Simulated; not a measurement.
# O vacancy in HfSiO4 (I4_1/amd)

The numbers are results of PBE, PAW (plane waves to 420 eV), not measurements. A √2×√2×2 supercell of the conventional tetragonal cell, with 96 sites, was used; the energies come from a 2×2×2 shifted sampling of its zone. Site at the start: the O site. Energies of charged states are corrected for periodic images (point charge plus alignment at distant sites). Dielectric constants: PBE linear response of the host. Host gap at this level: 5.31 eV. These values are not converged in cell size to better than tenths of an eV. The semilocal functional narrows the gap, so deep levels can fall outside it. Spin–orbit coupling is left out, which matters for these heavy elements. Each state is the lowest found from its start.

Formation energies E_f are given with the Fermi level at the valence-band maximum. Chemical conditions: Hf-rich (Δμ(O) = -4.22 eV, bounded by monoclinic HfO2; only phases computed here count, gases as isolated molecules at 0 K); O-rich (Δμ(O) = 0.00 eV, bounded by monoclinic HfO2; only phases computed here count, gases as isolated molecules at 0 K); Si-rich (Δμ(O) = -4.22 eV, bounded by monoclinic HfO2; only phases computed here count, gases as isolated molecules at 0 K). Reference phases: O: O2 molecule in a box.

| charge | moment (μB) | largest move off a lattice site (Å) | image correction with alignment (eV) | E_f, Hf-rich (eV) | E_f, O-rich (eV) | E_f, Si-rich (eV) |
|---|---|---|---|---|---|---|
| +2 | not spin-polarised | 0.85 | 0.21 | -2.95 | 1.27 | -2.95 |
| +1 | 1.0 | 0.79 | -0.03 | 0.51 | 4.74 | 0.51 |
| 0 | not spin-polarised | 0.25 | 0.00 | 1.40 | 5.62 | 1.40 |

Transition levels above the valence-band maximum: ε(+2/+1) = 3.47 eV; ε(+1/0) = 0.89 eV. On the lower envelope of the bound states, inside the gap: (+2/0) at 2.18 eV; the others aren't thermodynamic.

Flagged in the runs: a doubtful potential alignment, a host whose relaxation on this sampling wasn't shown to rest, a strain field that reaches the edge of the cell.

All states together cost around 5 core-hours (rough).
